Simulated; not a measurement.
**The (10-11) surface of hexagonal (lonsdaleite) Ge in its 1x1 cell, outermost plane spacing 0.52 Å in the ideal cut (one of several cuts of this face)**

Level of theory: PBE (plane waves to 420 eV, PAW).

Set-up: 16 atoms, 11.0 Å thick at the start; mesh 7x4x1; 0.025 eV smearing; dipole correction on; all atoms relaxed; held to the part of the start's symmetry that mesh and held atoms allow; no spin (no spin-polarised run to compare, though such a face may carry moments), no spin-orbit, no U. The slab shows no gap on its mesh.

| Quantity | Value |
|---|---|
| surface energy (mean of both faces) | 1.05 J/m^2 |
| surface energy before relaxation | 1.18 J/m² |
| work function of the top face | 4.39 eV |
| energy released by relaxation | 0.51 eV |
| cost | around 13 core-minutes (rough) |
